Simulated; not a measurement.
Level of theory: PBE (plane waves to 420 eV, PAW).

Planar average of the electrostatic potential across the slab, in eV from the Fermi level, for CF2 on the 1x1 (111) surface of fcc Ag, one in a 2x2 cell, started at the site 'hollow Ag-Ag-Ag over Ag at depth 2.4 Å':

(z (Å), V (eV)): (5.30, 4.46); (5.59, 4.46); (5.89, 4.45); (6.18, 4.45); (6.48, 4.44); (6.77, 4.43); (7.07, 4.40); (7.36, 4.34); (7.66, 4.21); (7.95, 3.95); (8.24, 3.38); (8.54, 2.15); (8.83, -1.03); (9.13, -6.25); (9.42, -10.59); (9.72, -12.01); (10.01, -9.98); (10.31, -5.37); (10.60, -0.63); (10.89, 0.94); (11.19, -1.09); (11.48, -5.99); (11.78, -10.43); (12.07, -12.11); (12.37, -10.35); (12.66, -5.87); (12.96, -0.98); (13.25, 0.93); (13.54, -0.92); (13.84, -5.77); (14.13, -10.27); (14.43, -12.07); (14.72, -10.44); (15.02, -6.04); (15.31, -1.14); (15.61, 0.88); (15.90, -0.85); (16.19, -5.55); (16.49, -10.06); (16.78, -11.99); (17.08, -10.51); (17.37, -6.21); (17.67, -1.13); (17.96, 1.91); (18.26, 2.85); (18.55, 2.41); (18.84, 0.96); (19.14, 0.17); (19.43, -0.72); (19.73, -1.10); (20.02, -0.41); (20.32, 1.73); (20.61, 3.76); (20.91, 4.09); (21.20, 4.20); (21.49, 4.24); (21.79, 4.25); (22.08, 4.25); (22.38, 4.26); (22.67, 4.26); (22.97, 4.26); (23.26, 4.26); (23.56, 4.26); (23.85, 4.26); (24.14, 4.26)

Slab: 19 atoms, 7.1 Å thick at the start under the adsorbate (thin: gaps and levels are the slab's own); k 6x6x1, smearing 0.1 eV, dipole-corrected; 8 atoms held, the rest relaxed; start symmetry kept, larger cells not searched; no spin, no spin-orbit, no U, no dispersion correction. In the relaxation CF2 left the hollow: it moved 1.7 Å sideways and ended atop one Ag atom, bonded to it through C (C–Ag 2.14 Å). The potential is that of this atop structure. In PBE this state lies 0.07 eV over the lowest of the starts that converged ('bridge Ag-Ag (span 2.9 Å)').

The vacuum level lies 4.26 eV above the Fermi level over the top face and 4.46 eV above it under the bottom face.
